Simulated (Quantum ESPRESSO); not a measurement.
A user runs Quantum ESPRESSO on MgW₄O₁₂ (Im-3, 17 atoms in the cell) and asks whether the run is sound. The aim is a self-consistent single point with DFT, PBEsol+U, plane waves, GBRV 1.5 ultrasoft (PBESOL) pseudopotentials.

Cell that was meant: a = 6.6579 Å, b = 6.6579 Å, c = 6.6579 Å, α = 109.47°, β = 109.47°, γ = 109.47°.

Part of the input:

```fortran
W     0.0000000000    0.5000000000    0.0000000000
W     0.5000000000    0.5000000000    0.5000000000
W     0.0000000000    0.0000000000    0.5000000000
O     0.9420000000    0.7300000000    0.2130000000
O     0.0580000000    0.2700000000    0.7870000000
O     0.5170000000    0.7300000000    0.7870000000
O     0.4830000000    0.2700000000    0.2130000000
O     0.2130000000    0.9420000000    0.7300000000
O     0.7870000000    0.0580000000    0.2700000000
O     0.7870000000    0.5170000000    0.7300000000
O     0.2130000000    0.4830000000    0.2700000000
O     0.7300000000    0.2130000000    0.9420000000
O     0.2700000000    0.7870000000    0.0580000000
O     0.7300000000    0.7870000000    0.5170000000
O     0.2700000000    0.2130000000    0.4830000000
K_POINTS {automatic}
4 4 4  0 0 0
CELL_PARAMETERS {bohr}
```

Log, with long lists cut:

```
     Message from routine setup:
     using ibrav=0 with symmetry is DISCOURAGED, use correct ibrav instead
     G-vector sticks info
   [... lines left out ...]

     =================== HUBBARD OCCUPATIONS ===================
     ------------------------ ATOM    2 ------------------------
     Tr[ns(  2)] (up, down, total) =   3.90000  0.00000  3.90000
     Atomic magnetic moment for atom   2 =   3.90000
     SPIN  1
     eigenvalues:
       0.780  0.780  0.780  0.780  0.780
     SPIN  2
     eigenvalues:
       0.000  0.000  0.000  0.000  0.000
   [... 3 blocks of this kind left out ...]

     Number of occupied Hubbard levels =   15.6000

     Atomic wfc used for Hubbard projectors are orthogonalized
     Self-consistent Calculation

     iteration #  1     ecut=    40.00 Ry     beta= 0.30

     =================== HUBBARD OCCUPATIONS ===================
     ------------------------ ATOM    2 ------------------------
     Tr[ns(  2)] (up, down, total) =   1.78267  0.73380  2.51647
     Atomic magnetic moment for atom   2 =   1.04887
     SPIN  1
     eigenvalues:
       0.315  0.316  0.372  0.374  0.406
     SPIN  2
     eigenvalues:
       0.096  0.097  0.108  0.216  0.217
   [... 3 blocks of this kind left out ...]

     Number of occupied Hubbard levels =   10.0692

   [... lines left out ...]
     atom   8 (R=0.121)  charge=  5.4098  magn= -0.1001
     atom   9 (R=0.121)  charge=  5.4098  magn= -0.1001
     atom  10 (R=0.121)  charge=  5.4094  magn= -0.0988
     atom  11 (R=0.121)  charge=  5.4094  magn= -0.0988
     atom  12 (R=0.121)  charge=  5.4098  magn= -0.1001
     atom  13 (R=0.121)  charge=  5.4098  magn= -0.1001
     atom  14 (R=0.121)  charge=  5.4094  magn= -0.0988
     atom  15 (R=0.121)  charge=  5.4094  magn= -0.0988
     atom  16 (R=0.121)  charge=  5.4098  magn= -0.1001
     atom  17 (R=0.121)  charge=  5.4098  magn= -0.1001
     End of self-consistent calculation

     =================== HUBBARD OCCUPATIONS ===================
     ------------------------ ATOM    2 ------------------------
     Tr[ns(  2)] (up, down, total) =   2.25939  1.41194  3.67133
     Atomic magnetic moment for atom   2 =   0.84745
     SPIN  1
     eigenvalues:
       0.367  0.368  0.481  0.498  0.546
     SPIN  2
     eigenvalues:
       0.227  0.230  0.245  0.354  0.356

     Number of occupied Hubbard levels =   14.6864

     the Fermi energy is     8.6831 ev

!    total energy              =   -1146.82978094 Ry
     estimated scf accuracy    <          8.4E-11 Ry
     smearing contrib. (-TS)   =      -0.00910337 Ry
     internal energy E=F+TS    =   -1146.82067758 Ry

   [... lines left out ...]
     total magnetization       =     1.99 Bohr mag/cell
     absolute magnetization    =     4.66 Bohr mag/cell
     Total force =     0.029050     Total SCF correction =     0.000008
   [... lines left out ...]

     negative rho (up, down):  1.371E-01 1.295E-01
          total   stress  (Ry/bohr**3)                   (kbar)     P=      -93.32
  -0.00063436  -0.00000327  -0.00000327          -93.32       -0.48       -0.48
  -0.00000327  -0.00063436  -0.00000327           -0.48      -93.32       -0.48
  -0.00000327  -0.00000327  -0.00063436           -0.48       -0.48      -93.32

   JOB DONE.
```

Q: Can these results be used? Check the input.

A: The run is not sound. The fault is that the positions are typed to only 3 decimals. The rounded oxygen positions no longer obey the cubic symmetry Im-3, so the program finds only R-3: 6 symmetry operations instead of 24, and 14 k-points instead of 8. The stress gains small off-diagonal parts that the cubic crystal can't have. To fix it, type the positions with more decimals. The run converged in 30 iterations without an error; against the sound input the free energy stays essentially unchanged (within 1 meV/atom), the pressure moves little (-9.43 to -9.33 GPa), the largest force goes from 0.217 to 0.231 eV/Å and the size of the net moment stays at 0.12 μB/atom.

An input that runs soundly differs in these lines (not the only fix; some lines may just follow from the change or write a value another way):
```diff
-O     0.9420000000    0.7300000000    0.2130000000
-O     0.0580000000    0.2700000000    0.7870000000
-O     0.5170000000    0.7300000000    0.7870000000
-O     0.4830000000    0.2700000000    0.2130000000
-O     0.2130000000    0.9420000000    0.7300000000
-O     0.7870000000    0.0580000000    0.2700000000
-O     0.7870000000    0.5170000000    0.7300000000
-O     0.2130000000    0.4830000000    0.2700000000
-O     0.7300000000    0.2130000000    0.9420000000
-O     0.2700000000    0.7870000000    0.0580000000
-O     0.7300000000    0.7870000000    0.5170000000
-O     0.2700000000    0.2130000000    0.4830000000
+O     0.9421500000    0.7295300000    0.2126200000
+O     0.0578500000    0.2704700000    0.7873800000
+O     0.5169100000    0.7295300000    0.7873800000
+O     0.4830900000    0.2704700000    0.2126200000
+O     0.2126200000    0.9421500000    0.7295300000
+O     0.7873800000    0.0578500000    0.2704700000
+O     0.7873800000    0.5169100000    0.7295300000
+O     0.2126200000    0.4830900000    0.2704700000
+O     0.7295300000    0.2126200000    0.9421500000
+O     0.2704700000    0.7873800000    0.0578500000
+O     0.7295300000    0.7873800000    0.5169100000
+O     0.2704700000    0.2126200000    0.4830900000
```

With that input, the run converged in 21 iterations: free energy E − TS -15603.4091 eV; Fermi level (on the code's own zero) 8.69 eV; pressure -9.43 GPa; largest force (vector length) 0.217 eV/Å; size of the cell's spin moment 1.99 μB (DFT, PBEsol+U, plane waves, GBRV 1.5 ultrasoft (PBESOL) pseudopotentials).

On the sound input: the starting cell comes from a database of computed structures (which also holds hypothetical and non-ambient phases and stackings), without a prior relaxation at this level. Its lattice was rescaled by a random factor within 2.5 % of one. The magnetic order is the one reached from the typed start; others were not searched systematically. With U or open f shells several self-consistent states can exist. With a pressure of about -9 GPa the cell is away from its equilibrium volume at this level.
